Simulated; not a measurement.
Base system: TlBiS2 (space group R-3m, No. 166; a = 4.157 Å, c = 22.334 Å (hexagonal axes)). Axes: x lies along a and z along c of the hexagonal cell.

Method: PBE (PAW, scalar-relativistic without spin-orbit coupling).

One thing is altered: uniaxial strain ε_zz = −2.40 %, all other strain components held at zero; the atoms relax in the strained cell.

Q: Predict the stress tensor and what it implies for the stiffness.

A: Stress of the strained cell less that of the base (GPa, compression positive):
```
   0.74    0.00    0.00
   0.00    0.74    0.00
   0.00    0.00    1.43
```

Then −Δσ_ii/ε with ε = -0.0240 gives secant stiffness values (nonlinear terms included at this strain): C33 ≈ 60 GPa, C13 ≈ 31 GPa and C23 ≈ 31 GPa.

No phonon test of stability was made.
